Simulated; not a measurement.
Input:

End structure of a slab of composition ZrC (8 atoms a cell, 7.0 Å from the lowest to the highest atom), built from the crystal ZrC of space group 225, at the in-plane lattice given:

```yaml
crystal:
  lattice:
    - [3.33250, 0.00000, 0.00000]
    - [-3.33250, 3.33250, 0.00000]
    - [0.00000, 0.00000, 26.00000]
  atoms:
    - { symbol: C, position: [0.00000, 0.00000, 0.30769] }
    - { symbol: C, position: [0.00000, 0.50000, 0.39832] }
    - { symbol: C, position: [0.99994, 0.99998, 0.48886] }
    - { symbol: C, position: [0.99992, 0.49994, 0.57839] }
    - { symbol: Zr, position: [0.00000, 0.00000, 0.39832] }
    - { symbol: Zr, position: [0.00000, 0.50000, 0.30769] }
    - { symbol: Zr, position: [0.99992, 0.99997, 0.57546] }
    - { symbol: Zr, position: [0.99994, 0.49997, 0.48771] }
```

Model: 8-atom slab, 12x9x1 mesh, Fermi-Dirac 0.1 eV, dipole correction, single point; on the structure that PBE left under its start's symmetry; no spin, no spin-orbit, no U.

Q: Give the work function of the top face at the level r2SCAN, at the PBE geometry.

A: 3.96 eV
